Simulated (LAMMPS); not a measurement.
MD of HfO2 (fluorite) with 8 % of Hf sites Yb at zero pressure over temperature, 758 atoms, with O vacancies that balance the charge of Yb³⁺; each row names its start. Enthalpies count from separate ions, not from neutral atoms.

Level of theory: classical MD, Buckingham potential of Lewis and Catlow, J. Phys. C 18, 1149 (1985), first set, used with rigid ions (no shells), PPPM sums, short-range terms cut at 10 Å, modified for these runs by an r^-4 repulsive force inside the short-range force's maximum (LAMMPS).

| T (K), start | state | volume | enthalpy | first peak of g(r), Hf-O | coordination number of Hf by O | D(O) |
|---|---|---|---|---|---|---|
| 1000, crystal | crystal in place; at most slow or partial motion of O within 100 ps | 11.4899 ± 0.0010 Å³/atom | -36.0525 ± 0.0005 eV/atom | 2.17 Å, height 6.9 | 7.85 (counted to 3.38 Å) | - |
| 1200, crystal | crystal; no diffusion seen in 100 ps | 11.535 ± 0.002 Å³/atom | -36.002 ± 0.001 eV/atom | 2.17 Å, height 6.6 | 7.85 (counted to 3.26 Å) | - |
| 1500, crystal | crystal in place, with slow hops of O within 100 ps | 11.611 ± 0.001 Å³/atom | -35.920 ± 0.001 eV/atom | 2.17 Å, height 5.8 | 7.84 (counted to 3.30 Å) | - |
| 2000, crystal | crystal in place, with slow hops of O within 100 ps | 11.735 ± 0.001 Å³/atom | -35.7857 ± 0.0007 eV/atom | 2.15 Å, height 5.4 | 7.85 (counted to 3.30 Å) | (9 ± 2) × 10^-7 cm²/s |
| 2500, crystal | crystal in place; O diffuses by way of the vacancies that the Yb brings | 11.871 ± 0.002 Å³/atom | -35.643 ± 0.001 eV/atom | 2.13 Å, height 5.0 | 7.84 (counted to 3.30 Å) | (1.8 ± 0.2) × 10^-6 cm²/s |

Caution: the potential ionic pair potential lewis1985a is fitted to static crystal properties with a polarisable anion, which is rigid here.

Caution: the random arrangement on this lattice is imposed, and need not be a phase that exists in equilibrium.

Caution (rows 1200, crystal; 2500, crystal): a run this short can hold a crystal over, or a liquid under, the potential's own melting point, which these runs don't give.

Caution (row 2500, crystal): enthalpy drifts during the constant-pressure average: a transition or slow ageing; fluctuation values are void.

States go by the mean squared displacement: a species diffuses where it passes 1.5 Å², still rises and gives D over 1e-6 cm²/s; a crystal has left its structure where atoms lie 0.35 Å off their sites on average or a cubic box changes its shape by 3 %, or the axial ratios of another lie 8 % off the starting cell's, which the potential's own relaxation can also do.

Errors of D are the spread over four groups of atoms in one short run; a floor of about 5 %, a picked value, is safer.

Errors shown are sampling errors alone. Each row has its own random arrangement of Yb and vacancies, which can shift volume and enthalpy by more than these errors.
